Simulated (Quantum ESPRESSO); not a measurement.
A working Quantum ESPRESSO input for BaSnO3 (Pm-3m, 5 atoms in the cell) (DFT, PBEsol, plane waves, GBRV 1.5 ultrasoft (PBESOL) pseudopotentials):

```fortran
&control
   calculation = 'scf',
   prefix = 'scf',
   outdir = './tmp/',
   pseudo_dir = './',
   tprnfor = .true.,
   tstress = .true.,
/
&system
   ibrav = 1,
   A = 4.1256530000,
   nat = 5,
   ntyp = 3,
   ecutwfc = 40,
   ecutrho = 200,
   occupations = 'smearing',
   smearing = 'fermi-dirac',
   degauss = 0.00147,
/
&electrons
   conv_thr = 1.0d-10,
/
ATOMIC_SPECIES
Ba   137.3270  ba_pbesol_v1.uspp.F.UPF
Sn   118.7100  sn_pbesol_v1.4.uspp.F.UPF
O     15.9990  o_pbesol_v1.2.uspp.F.UPF
ATOMIC_POSITIONS crystal
Ba    0.5000000000    0.5000000000    0.5000000000
Sn    0.0000000000    0.0000000000    0.0000000000
O     0.0000000000    0.5000000000    0.0000000000
O     0.5000000000    0.0000000000    0.0000000000
O     0.0000000000    0.0000000000    0.5000000000
K_POINTS automatic
4 4 4  0 0 0
```

The run converged in 12 iterations: free energy E − TS -4437.6548 eV; top of the valence band (on the code's own zero) 10.11 eV; gap on the k-point mesh 0.80 eV; pressure 0.37 GPa. Each of these slips is then made, one at a time:

(1)
```diff
-Ba   137.3270  ba_pbesol_v1.uspp.F.UPF
-Sn   118.7100  sn_pbesol_v1.4.uspp.F.UPF
+Ba   137.3270  sn_pbesol_v1.4.uspp.F.UPF
+Sn   118.7100  ba_pbesol_v1.uspp.F.UPF
-Ba    0.5000000000    0.5000000000    0.5000000000
-Sn    0.0000000000    0.0000000000    0.0000000000
-O     0.0000000000    0.5000000000    0.0000000000
-O     0.5000000000    0.0000000000    0.0000000000
-O     0.0000000000    0.0000000000    0.5000000000
+Ba  0.5000000000    0.5000000000    0.5000000000
+Sn  0.0000000000    0.0000000000    0.0000000000
+O   0.0000000000    0.5000000000    0.0000000000
+O   0.5000000000    0.0000000000    0.0000000000
+O   0.0000000000    0.0000000000    0.5000000000
```

(2)
```diff
-   ecutwfc = 40,
-   ecutrho = 200,
```

Question: What happens in each case?

Answer: 
(1) Potential files assigned to the wrong elements. The run converged in 14 iterations without an error; against the sound input the pressure goes from 0.37 to 48.30 GPa and no clean gap remains on the mesh (levels overlap or are partly filled), against 0.80 eV before.

(2) No plane-wave cutoff. The program stopped before any SCF iteration.
```
Error in routine set_cutoff (1):
ecutwfc not set
```

The starting cell comes from a database of computed structures (which also holds hypothetical and non-ambient phases and stackings), without a prior relaxation at this level. Its lattice was rescaled by a random factor within 2.5 % of one.

Left out of this page: 3 runs of the series outside the window shown, repeating another row's setting, or not comparable; 1 run of the series stopped by limits of time or memory.
